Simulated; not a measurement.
## VPbO3: alloy series

Base system: VPbO3 in the cubic perovskite structure (space group Pm-3m, No. 221; a cell from a computed database, its experimental status unchecked).

```xyz
5
Lattice="3.8448 0.0000 0.0000 0.0000 3.8448 0.0000 0.0000 0.0000 3.8448" Properties=species:S:1:pos:R:3 pbc="T T T"
V      1.9224     1.9224     1.9224
Pb     0.0000     0.0000     0.0000
O      0.0000     1.9224     1.9224
O      1.9224     0.0000     1.9224
O      1.9224     1.9224     0.0000
```

The other end (x = 1) is VCO$_{3}$ in the cubic perovskite structure (space group Pm-3m, No. 221; ferromagnetic; a hypothetical phase, not in the database extracts checked): 9.91 Å³/atom, gap zero; this end may not be an ambient phase.

C replaces a fraction x of Pb; each row is one arrangement (x, atoms in the cell, starting space group or random), fully relaxed.

Level of theory: plane-wave PAW DFT at the PBEsol level (unnamed code 420 eV), without spin-orbit coupling.

Notes on the quantities. mixing energy: to 0.01 eV only: unlike meshes or grids; against an end that may be hypothetical.

```csv
variant,mixing energy,shortest interatomic distance,largest site moment
base,–,1.922 Å,0.00 μB
"x(C) = 0.5, 10 atoms, P4/mmm (arrangement A)",-0.02 eV/atom,1.802 Å,0.99 μB
"x(C) = 0.5, 10 atoms, Fm-3m",-0.03 eV/atom,1.881 Å,1.00 μB
"x(C) = 0.5, 10 atoms, P4/mmm (arrangement B)",-0.01 eV/atom,1.873 Å,1.00 μB
```

Other magnetic orders, which the real material may have, were not ruled out. These are small ordered cells, not random alloys; other orderings at the same x differ. No phonon test of stability was made. Starting moments died away, wholly or in part, for the base; another magnetic solution may exist. No Hubbard U is applied, and correlation can decide whether such a compound is a metal. Spin-polarised in the final run: V2PbCO6 and VCO3; the other runs are not. An odd electron count without spin: VPbO3. Many cubic perovskites are stable only at high temperature; tilts and polar distortions were not tested.
